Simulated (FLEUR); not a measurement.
## Short convergence ladders for ZrO2 (I4mm, 3 atoms in the cell)

```
CELL_PARAMETERS angstrom
      0.00000     2.55773     2.55773
      2.55773     0.00000     2.55773
      2.55773     2.55773     0.00000
ATOMIC_POSITIONS crystal
  Zr 0.00977 0.00977 0.99023
  O  0.25000 0.25000 0.25000
  O  0.75000 0.75000 0.75000
```

Base method: PBE, all-electron FLAPW (FLEUR), scalar-relativistic valence.

Base settings: Kmax = 4.4 1/bohr; GmaxXC = 17.6 1/bohr; xcFunctional = pbe; jspins = 1; l_soc = F; mode = hist; fermiSmearingEnergy = 0.00036749 Htr; mesh (inpgen div1-3) = 3 3 3; inpgen gamma flag = false; Gmax = 17.6 1/bohr.

**The setting Gmax**

Moved along: GmaxXC.

The mesh stays at the base's, so the ladder's end is converged at best in this setting alone.

Only quantities that move along the ladder and can be compared are tabulated; the gap is left out on so coarse a mesh.

```csv
Gmax,free energy less the last step's (meV/atom)
9.7 1/bohr,5.73
11 1/bohr,0.14
13.2 1/bohr,-0.04
15.4 1/bohr,0.00
17.6 1/bohr,0.02
19.8 1/bohr,0.01
22 1/bohr,0.00
```

Coarsest Gmax that holds the free energy within 0.5 meV/atom of the last step, with all finer ones: 11 1/bohr; the step before is off by 5.7 meV/atom.

**The density cutoff**

Moved along: GmaxXC.

The second cell is the first with its lattice scaled by 0.98.

The mesh stays at the base's, so the ladder's end is converged at best in this setting alone.

Only quantities that move along the ladder and can be compared are tabulated; the gap is left out on so coarse a mesh.

```tsv
Gmax	free energy less the last step's (meV/atom)	energy of the compressed cell less the first (meV/atom)
8.8 1/bohr	3.66	24.82
9.8 1/bohr	5.76	24.60
10.8 1/bohr	0.35	25.06
12.4 1/bohr	-0.99	25.03
13.9 1/bohr	0.31	25.04
15.2 1/bohr	-0.01	25.00
17.6 1/bohr	0.00	25.00
```

Coarsest Gmax that holds the energy of the compressed cell less the first within 0.2 meV/atom of the last step, with all finer ones: 10.8 1/bohr; the step before is off by 0.40 meV/atom.

Coarsest Gmax that holds the free energy within 5 meV/atom of the last step, with all finer ones: 10.8 1/bohr; the step before is off by 5.8 meV/atom.

The energy difference between the two cells stays within 1 meV/atom of the last step's from 8.8 1/bohr on, the total only from 10.8 1/bohr on: much of the error is common to both cells and cancels.

On the base run: the starting cell has typed, rounded lattice constants, without a prior relaxation at this level. Its lattice was rescaled by up to half a per cent. One atom was moved a little off its site on purpose. Values depend on the basis (sphere radii, cutoffs, local orbitals), which need not be converged.
